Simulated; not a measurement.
Structure of liquid or glassy (it is in mid-quench) Zr₂₀O₄₅Nb₂ (periodic cell): The frame is taken from the quench, at a set temperature of 2392 K (mean kinetic temperature of the ramp that ends there 2714 K), run with the CHGNet potential and a short-range wall. O atoms were pushed apart under 1.9 Å during the dynamics, to hinder bonds among them. The volume is set by the preparation, not predicted. It is a model cell: composition and starting density were chosen by hand, and all elements were melted together. The stretch lasted under a few ps.

```
CELL_PARAMETERS angstrom
      9.53248     0.00000     0.00000
      0.00000     9.53248     0.00000
      0.00000     0.00000     9.53248
ATOMIC_POSITIONS crystal
  Zr 0.55269 0.80982 0.23625
  Zr 0.91425 0.68844 0.31551
  Zr 0.24465 0.68136 0.36986
  Zr 0.83813 0.91458 0.59445
  Zr 0.49272 0.64426 0.60294
  Zr 0.12792 0.35661 0.24110
  Zr 0.33267 0.31452 0.49179
  Zr 0.35785 0.09508 0.75054
  Zr 0.82581 0.54665 0.70826
  Zr 0.93004 0.21795 0.46013
  Zr 0.61347 0.46519 0.33428
  Zr 0.76994 0.83013 0.90660
  Zr 0.59508 0.07874 0.40838
  Zr 0.82122 0.06216 0.16976
  Zr 0.84757 0.42213 0.01256
  Zr 0.69999 0.22997 0.78912
  Zr 0.03440 0.04159 0.84314
  Zr 0.20018 0.01085 0.22566
  Zr 0.17490 0.43005 0.85778
  Zr 0.10886 0.73002 0.70659
  O  0.70061 0.07197 0.62955
  O  0.06023 0.44263 0.03747
  O  0.72847 0.26496 0.34918
  O  0.60370 0.01022 0.21865
  O  0.96016 0.70894 0.54587
  O  0.29314 0.45667 0.35337
  O  0.10092 0.82825 0.30488
  O  0.45082 0.10793 0.55376
  O  0.25740 0.26789 0.68321
  O  0.77590 0.50661 0.20423
  O  0.20186 0.96081 0.76287
  O  0.56833 0.82160 0.01972
  O  0.80790 0.83335 0.18240
  O  0.38411 0.42403 0.90391
  O  0.45080 0.23384 0.32213
  O  0.86396 0.02933 0.36627
  O  0.70470 0.76821 0.71322
  O  0.02701 0.00124 0.12005
  O  0.31554 0.95688 0.01003
  O  0.45759 0.67400 0.39251
  O  0.28613 0.71055 0.58792
  O  0.02529 0.40669 0.41628
  O  0.48413 0.44051 0.58187
  O  0.71292 0.59232 0.46263
  O  0.33324 0.22101 0.13633
  O  0.06872 0.59053 0.22518
  O  0.78293 0.03426 0.96713
  O  0.90103 0.25166 0.84615
  O  0.44428 0.78037 0.77721
  O  0.03863 0.51084 0.74055
  O  0.69741 0.27562 0.02568
  O  0.16437 0.20925 0.88842
  O  0.17997 0.15990 0.36981
  O  0.96439 0.23224 0.22168
  O  0.95693 0.85185 0.77176
  O  0.79190 0.33102 0.59775
  O  0.51548 0.08517 0.88452
  O  0.20011 0.64901 0.89079
  O  0.99675 0.04234 0.59751
  O  0.87791 0.62366 0.92469
  O  0.67480 0.43827 0.80452
  O  0.36249 0.89726 0.32244
  O  0.49455 0.45626 0.13221
  O  0.37081 0.67631 0.14571
  O  0.68357 0.81676 0.42705
  Nb 0.37747 0.76969 0.95689
  Nb 0.45314 0.31269 0.03284
```

Calculation: PBE, scalar-relativistic without spin-orbit coupling (plane waves to 420 eV, PAW). Sampling: the zone centre alone; Fermi-Dirac width 0.1 eV; no spin polarisation.

Q: What static pressure (without the ions' kinetic part) does the frame have on this sampling and cutoff?

A: 2.06 GPa

Q: List the forces that the calculation returns.

A: 
```csv
atom,Fx,Fy,Fz
Zr1,-0.34,-0.58,0.93
Zr2,-1.34,0.39,-1.06
Zr3,0.54,1.02,-3.85
Zr4,-2.62,-0.82,-5.12
Zr5,2.22,1.83,-0.77
Zr6,-0.77,1.57,-1.45
Zr7,1.56,-3.87,-0.86
Zr8,0.28,-0.07,0.49
Zr9,-0.69,-1.40,-2.95
Zr10,-1.03,1.54,-0.53
Zr11,0.55,-3.29,-0.20
Zr12,-2.01,-1.48,3.80
Zr13,0.10,3.24,1.42
Zr14,0.93,1.37,0.06
Zr15,0.05,0.12,1.50
Zr16,1.07,-1.53,-0.34
Zr17,0.68,6.04,2.45
Zr18,1.84,-0.86,-0.39
Zr19,1.12,-3.64,2.21
Zr20,2.77,-1.13,0.62
O21,1.02,-0.79,0.17
O22,0.34,-1.91,-0.79
O23,-0.96,-0.83,0.51
O24,0.10,0.66,-1.47
O25,0.38,0.00,0.02
O26,-0.78,1.95,-0.35
O27,-0.19,-0.21,1.52
O28,-2.11,0.09,2.37
O29,0.28,1.78,-1.26
O30,0.36,1.19,-0.47
O31,-0.49,-2.90,-1.05
O32,1.96,-1.31,-1.17
O33,0.04,-1.75,-1.15
O34,-1.64,2.16,-3.67
O35,2.65,0.88,3.49
O36,-0.66,-0.83,3.59
O37,0.54,-1.57,0.69
O38,-0.55,-0.06,-3.07
O39,-0.43,-3.04,0.11
O40,1.59,-1.89,0.87
O41,-1.67,-0.83,-0.88
O42,0.06,-0.82,1.36
O43,-0.19,0.70,-0.32
O44,0.35,-2.27,1.53
O45,-4.83,-1.02,-0.34
O46,0.56,-0.03,2.05
O47,1.09,-2.53,-4.09
O48,0.18,-0.11,0.34
O49,0.41,-0.87,-1.46
O50,-2.14,1.74,-3.35
O51,-1.55,-0.03,-0.02
O52,-0.42,-2.13,0.99
O53,-0.57,1.57,0.85
O54,-0.97,0.49,-0.90
O55,-2.08,0.44,2.25
O56,1.29,0.73,1.24
O57,0.32,3.38,-1.49
O58,0.87,1.61,-1.00
O59,0.29,1.76,1.50
O60,-2.34,0.57,-1.24
O61,0.45,1.93,1.06
O62,0.45,0.11,-0.24
O63,2.18,2.61,3.59
O64,-0.14,1.71,-1.06
O65,-0.63,3.55,0.50
Nb66,-2.45,2.31,4.00
Nb67,5.13,-4.64,0.27
```
(forces in eV/Å)
